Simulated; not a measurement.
Output of an unnamed-code run (abridged):

```
WARN dft: RAYON_NUM_THREADS=1 ignored (pool sized by the plan → 1); use --threads N
Pseudopotentials: kind: paw
Pseudopotential: Y, paw, valence charge 11
Pseudopotential: O, paw, valence charge 6
Crystal: 40 atoms, lattice volume = 570.004 Å³
Basis set: ecut = 420 eV, 11057 PW (Γ)
Bands: 200, of which v1, the nominal top of the filled ones, is band 160 counted from 1 (159 counted from 0)
Symmetry: 24 space group operations
Space group: Ia-3 (ITA 206), of the structure as read, at distance tolerance 8.3e-5 Å
k-points: 4 of 27
PAW frozen core: Y, regenerated for the run's functional, and the local potential with it
PAW frozen core: O, regenerated for the run's functional, and the local potential with it
Initial density: superposition of atomic densities (chi_scale 0.1, normalization cell, long waves kept (reshape's long-wave potential 0.00 eV rms))
Initial wavefunctions: pseudopotential atomic-orbital guess
Eigensolver: davidson
Functional: x = slater, c = lda
SCF iter   1: F=—  HF=-73348.390021 eV  |F-HF|=—  |Δ(HF+E_count)|=         —  Δρ=4.89e-2  dr2=1.69e1  ethr=3.10e-3  ⟨swp⟩=6.0  Hψ=2871  notcnv=0
all-band conjugate gradients solve this SCF's bands
preconditioner: auto → Resta (q_TF=auto, 2.478 Å⁻¹)
SCF iter   2: F=—  HF=-73344.669809 eV  |F-HF|=—  |Δ(HF+E_count)|=    3.72e0  Δρ=2.62e-2  dr2=6.01e0  ethr=3.10e-3  ⟨swp⟩=4.0  Hψ=1650  notcnv=0  defer=111
SCF iter   3: F=—  HF=-73343.068202 eV  |F-HF|=—  |Δ(HF+E_count)|=    1.60e0  Δρ=1.45e-2  dr2=8.34e-1  ethr=1.88e-3  ⟨swp⟩=3.2  Hψ=1352  notcnv=0  defer=111
SCF iter   4: F=—  HF=-73342.898698 eV  |F-HF|=—  |Δ(HF+E_count)|=   1.70e-1  Δρ=3.50e-3  dr2=7.69e-2  ethr=2.61e-4  ⟨swp⟩=2.0  Hψ=1121  notcnv=0  defer=111
SCF iter   5: F=—  HF=-73342.898219 eV  |F-HF|=—  |Δ(HF+E_count)|=   4.79e-4  Δρ=7.71e-4  dr2=3.67e-3  ethr=2.40e-5  ⟨swp⟩=2.0  Hψ=991  notcnv=0  defer=111
SCF iter   6: F=—  HF=-73342.899751 eV  |F-HF|=—  |Δ(HF+E_count)|=   1.53e-3  Δρ=8.71e-5  dr2=4.80e-5  ethr=1.15e-6  ⟨swp⟩=2.0  Hψ=912  notcnv=0  defer=111
SCF iter   7: F=—  HF=-73342.898132 eV  |F-HF|=—  |Δ(HF+E_count)|=   1.62e-3  Δρ=1.20e-5  dr2=1.21e-6  ethr=1.50e-8  ⟨swp⟩=2.0  Hψ=1048  notcnv=0  defer=111
SCF iter   8: F=-73342.898133 eV  HF=-73342.898133 eV  |F-HF|=6.81e-9  |Δ(HF+E_count)|=   5.28e-7  Δρ=2.74e-6  dr2=6.52e-8  ethr=3.13e-11  ⟨swp⟩=13.0  Hψ=4219  notcnv=0
SCF 1 converged in 8 iterations: F = -73342.898133 eV  dr2 = 6.52e-8
SCF converged after 8 iterations
Free energy (F): -73342.898133 eV
Harris-Foulkes:  -73342.898133 eV  (|F-HF|=6.81e-9)
Internal energy: -73342.898133 eV  (E = F + TS)
E sigma→0 (E₀):  -73342.898133 eV
Fermi energy:    10.419828 eV
--- Per-component energies (eV) ---
  E_band       = -1416.740213
  E_kinetic    = 9165.097754
  E_local      = -16927.216013  (includes V_loc(G=0)·N_el)
  E_nonlocal   = 1774.527292
  E_hartree    = 5903.314185
  E_xc         = -4570.891713
  E_vxc        = -5516.720243  (∫ρ·V_xc dr)
  E_paw        = -47071.742923  (= ΣΔE_a)
  E_vpaw       = -1719.069886  (= ΣTr[D̂ρ^β])
  E_aug_tail   = 0.019348  (compensation charges beyond the density's cutoff)
  E_ewald      = -21623.605540
  E_core_change = 7.599477  (= ΣΔE_core)
  E_smearing   = -0.000000  (= −TS)
  E_closure    = 0.000000  (closes the sum)
  Σ components = -73342.898133   (vs F -73342.898133, Δ=0.00e0)
--- Forces (eV/Å), atoms counted from 1 ---
  atom   1  Y      0.00000000    -0.00000000    -0.00000000
  atom   2  Y      0.00000000     0.00000000    -0.00000000
  atom   3  Y      0.00000000    -0.00000000    -0.00000000
  atom   4  Y      0.00000000    -0.00000000     0.00000000
  atom   5  Y     -0.17905058     0.00000000     0.00000000
  atom   6  Y      0.17905058    -0.00000000     0.00000000
   [... 29 lines left out ...]
  atom  36  O     -0.44654023     0.15038333    -0.06329514
  atom  37  O      0.06329514     0.44654023     0.15038333
  atom  38  O     -0.06329514     0.44654023    -0.15038333
  atom  39  O      0.06329514    -0.44654023    -0.15038333
  atom  40  O     -0.06329514    -0.44654023     0.15038333
  max |Σ_I F_I| component: 7.22e-16 eV/Å
--- Stress (GPa, compression-positive) ---
        0.592503      -0.000000       0.000000
       -0.000000       0.592503       0.000000
       -0.000000       0.000000       0.592503
  P = ⅓ Tr σ = 0.5925 GPa (5.925 kbar)
  The stress holds the Pulay correction. Without it, at fixed plane waves, as pw.x and ABINIT print it: P = 0.1683 GPa
--- Band table (eV) ---
  k-point 0: bands = ["-30.9527", "-30.9380", "-30.9380", "-30.9380", "-30.7640", "-30.7389", "-30.7389", "-30.7205", "-30.7205", "-30.7205", "-30.7188", "-30.7188", "-30.7188", "-30.6904", "-30.6904", "-30.6834", "-12.2879", "-12.2879", "-12.2879", [...]
  k-point 1: bands = ["-30.9481", "-30.9408", "-30.9386", "-30.9386", "-30.7597", "-30.7465", "-30.7401", "-30.7351", "-30.7284", "-30.7226", "-30.7112", "-30.7056", "-30.7039", "-30.6948", "-30.6909", "-30.6858", "-12.2153", "-12.2059", "-12.1813", [...]
  k-point 2: bands = ["-30.9425", "-30.9425", "-30.9425", "-30.9382", "-30.7517", "-30.7502", "-30.7502", "-30.7387", "-30.7229", "-30.7229", "-30.7077", "-30.7077", "-30.6995", "-30.6919", "-30.6919", "-30.6897", "-12.1709", "-12.1709", "-12.1065", [...]
  k-point 3: bands = ["-30.9453", "-30.9416", "-30.9416", "-30.9367", "-30.7560", "-30.7485", "-30.7465", "-30.7343", "-30.7313", "-30.7273", "-30.7061", "-30.7043", "-30.6992", "-30.6941", "-30.6903", "-30.6876", "-12.2117", "-12.1676", "-12.1652", [...]
```

The structure:

```xyz
40
Lattice="-5.2232 5.2232 5.2232 5.2232 -5.2232 5.2232 5.2232 5.2232 -5.2232" Properties=species:S:1:pos:R:3 pbc="T T T"
Y      2.6116     2.6116     2.6116
Y     -2.6116     2.6116     2.6116
Y      2.6116     2.6116    -2.6116
Y      2.6116    -2.6116     2.6116
Y      4.8733     0.0000     2.6116
Y      0.3500     0.0000     7.8348
Y      2.6116     4.8733     0.0000
Y      7.8348     0.3500     0.0000
Y      0.0000     2.6116     4.8733
Y      0.0000     7.8348     0.3500
Y      0.3500     5.2232     2.6116
Y      4.8733     5.2232    -2.6116
Y      2.6116     0.3500     5.2232
Y     -2.6116     4.8733     5.2232
Y      5.2232     2.6116     0.3500
Y      5.2232    -2.6116     4.8733
O      4.0793     1.5973     4.0031
O      6.3671     3.6260     4.0031
O      1.1439     1.5973     6.4434
O     -1.1439     3.6260     6.4434
O      4.0031     4.0793     1.5973
O      4.0031     6.3671     3.6260
O      6.4434     1.1439     1.5973
O      6.4434    -1.1439     3.6260
O      1.5973     4.0031     4.0793
O      3.6260     4.0031     6.3671
O      1.5973     6.4434     1.1439
O      3.6260     6.4434    -1.1439
O      1.1439     3.6260     1.2201
O     -1.1439     1.5973     1.2201
O      4.0793     3.6260    -1.2201
O      6.3671     1.5973    -1.2201
O      1.2201     1.1439     3.6260
O      1.2201    -1.1439     1.5973
O     -1.2201     4.0793     3.6260
O     -1.2201     6.3671     1.5973
O      3.6260     1.2201     1.1439
O      1.5973     1.2201    -1.1439
O      3.6260    -1.2201     4.0793
O      1.5973    -1.2201     6.3671
```

Question: What input produced this log?

Answer: Other spellings and defaults could give the same log, and not every line can be read from it. The input that was run (DFT, LDA (PW92), plane waves, PAW files made with PBE):

Unnamed-code input:
```yaml
crystal:
  lattice:
    - [-5.22323300, 5.22323300, 5.22323300]
    - [5.22323300, -5.22323300, 5.22323300]
    - [5.22323300, 5.22323300, -5.22323300]
  atoms:
    - { symbol: Y, position: [0.50000000, 0.50000000, 0.50000000] }
    - { symbol: Y, position: [0.50000000, 0.00000000, 0.00000000] }
    - { symbol: Y, position: [0.00000000, 0.00000000, 0.50000000] }
    - { symbol: Y, position: [0.00000000, 0.50000000, 0.00000000] }
    - { symbol: Y, position: [0.25000000, 0.71650000, 0.46650000] }
    - { symbol: Y, position: [0.75000000, 0.78350000, 0.03350000] }
    - { symbol: Y, position: [0.46650000, 0.25000000, 0.71650000] }
    - { symbol: Y, position: [0.03350000, 0.75000000, 0.78350000] }
    - { symbol: Y, position: [0.71650000, 0.46650000, 0.25000000] }
    - { symbol: Y, position: [0.78350000, 0.03350000, 0.75000000] }
    - { symbol: Y, position: [0.75000000, 0.28350000, 0.53350000] }
    - { symbol: Y, position: [0.25000000, 0.21650000, 0.96650000] }
    - { symbol: Y, position: [0.53350000, 0.75000000, 0.28350000] }
    - { symbol: Y, position: [0.96650000, 0.25000000, 0.21650000] }
    - { symbol: Y, position: [0.28350000, 0.53350000, 0.75000000] }
    - { symbol: Y, position: [0.21650000, 0.96650000, 0.25000000] }
    - { symbol: O, position: [0.53610000, 0.77370000, 0.54340000] }
    - { symbol: O, position: [0.73030000, 0.99270000, 0.95660000] }
    - { symbol: O, position: [0.76970000, 0.72630000, 0.26240000] }
    - { symbol: O, position: [0.96390000, 0.50730000, 0.23760000] }
    - { symbol: O, position: [0.54340000, 0.53610000, 0.77370000] }
    - { symbol: O, position: [0.95660000, 0.73030000, 0.99270000] }
    - { symbol: O, position: [0.26240000, 0.76970000, 0.72630000] }
    - { symbol: O, position: [0.23760000, 0.96390000, 0.50730000] }
    - { symbol: O, position: [0.77370000, 0.54340000, 0.53610000] }
    - { symbol: O, position: [0.99270000, 0.95660000, 0.73030000] }
    - { symbol: O, position: [0.72630000, 0.26240000, 0.76970000] }
    - { symbol: O, position: [0.50730000, 0.23760000, 0.96390000] }
    - { symbol: O, position: [0.46390000, 0.22630000, 0.45660000] }
    - { symbol: O, position: [0.26970000, 0.00730000, 0.04340000] }
    - { symbol: O, position: [0.23030000, 0.27370000, 0.73760000] }
    - { symbol: O, position: [0.03610000, 0.49270000, 0.76240000] }
    - { symbol: O, position: [0.45660000, 0.46390000, 0.22630000] }
    - { symbol: O, position: [0.04340000, 0.26970000, 0.00730000] }
    - { symbol: O, position: [0.73760000, 0.23030000, 0.27370000] }
    - { symbol: O, position: [0.76240000, 0.03610000, 0.49270000] }
    - { symbol: O, position: [0.22630000, 0.45660000, 0.46390000] }
    - { symbol: O, position: [0.00730000, 0.04340000, 0.26970000] }
    - { symbol: O, position: [0.27370000, 0.73760000, 0.23030000] }
    - { symbol: O, position: [0.49270000, 0.76240000, 0.03610000] }
basis:
  ecutwfc: 420.0
kpoints:
  mp_grid: { grid: [3, 3, 3] }
hamiltonian:
  xc: lda
  pseudopotentials: { paw: { folder: ./paw }, kind: paw }
scf:
  occupations: { method: fermi_dirac, width: 0.1 }
output:
  forces: true
  eigenvalues: true
  stress: true
```

The starting cell was generated: these elements placed on a structure prototype, without a prior relaxation; it need not be a known phase or ordering of this composition. Its lattice was rescaled by a random factor within 2.5 % of one. The unnamed code's pressure includes its estimate of the finite-basis (Pulay) stress.

The unnamed code is an electronic-structure program.
